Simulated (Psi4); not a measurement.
Psi4 1.11, TPSS/def2-svp: Al2(mu-OMe)2(F)4 (C[O][Al]([F])[F].C[O][Al]([F])[F]), 16 atoms. The geometry is a generated start, not checked to be a minimum at this level.

| Quantity | Value |
|---|---|
| task | energy |
| method | tpss |
| basis | def2-svp |
| memory | 3 GB |
| maxiter | 100 |
| keys of the molecule block | symmetry c1 |
| scf_type | df (default) |
| e_convergence | 1e-06 (default) |
| d_convergence | 1e-06 (default) |
| dft_radial_points | 75 (default) |
| dft_spherical_points | 302 (default) |
| basis functions | 178 |
| grid points | 339507 |

```xyz
16

Al     1.3294    -0.1719    -0.0757
Al    -1.3047     0.1812    -0.1038
O      0.1732     1.2108     0.0203
C      0.3567     2.6093     0.2338
H      1.2896     2.7679     0.7776
H      0.4008     3.1300    -0.7249
H     -0.4805     2.9952     0.8184
F      2.1686    -0.3028     1.3290
F      2.0655    -0.2499    -1.5369
O     -0.1548    -1.2070    -0.0735
C     -0.3716    -2.6170    -0.0873
H     -1.4460    -2.8091    -0.0631
H      0.0577    -3.0460    -0.9941
H      0.1028    -3.0669     0.7867
F     -2.1857     0.2704     1.2758
F     -2.0010     0.3060    -1.5823
```

With the defaults (diis = true, scf_initial_accelerator = adiis, damping_percentage = 0, guess = auto, which took SAD, diis_max_vecs = 10, level_shift = 0, level_shift_cutoff = 0.01) it converges in 9 SCF iterations. One run each on 2 threads, with these changes:
- guess = huckel
- guess = gwh
- guess = modhuckel
- damping_percentage = 20
- diis_max_vecs = 6
- diis_max_vecs = 3
- level_shift = 0.5, level_shift_cutoff = 0.001
- diis = false, scf_initial_accelerator = none, damping_percentage = 60
- diis_max_vecs = 20

Task: Which of these changes keep the SCF from converging, or lead it to another solution?

Result: No convergence: diis = false, scf_initial_accelerator = none, damping_percentage = 60 (the run ends without SCF convergence in 100 iterations). The rest reach the solution of the defaults.

```json
[
 {"setting": "level_shift = 0.5, level_shift_cutoff = 0.001", "SCF iterations": "8", "end": "same solution"},
 {"setting": "the defaults", "SCF iterations": "9", "end": "same solution"},
 {"setting": "diis_max_vecs = 6", "SCF iterations": "9", "end": "same solution"},
 {"setting": "diis_max_vecs = 20", "SCF iterations": "9", "end": "same solution"},
 {"setting": "guess = huckel", "SCF iterations": "10", "end": "same solution"},
 {"setting": "diis_max_vecs = 3", "SCF iterations": "10", "end": "same solution"},
 {"setting": "guess = modhuckel", "SCF iterations": "10", "end": "same solution"},
 {"setting": "guess = gwh", "SCF iterations": "14", "end": "same solution"},
 {"setting": "damping_percentage = 20", "SCF iterations": "19", "end": "same solution"},
 {"setting": "diis = false, scf_initial_accelerator = none, damping_percentage = 60", "SCF iterations": "100", "end": "no convergence"}
]
```
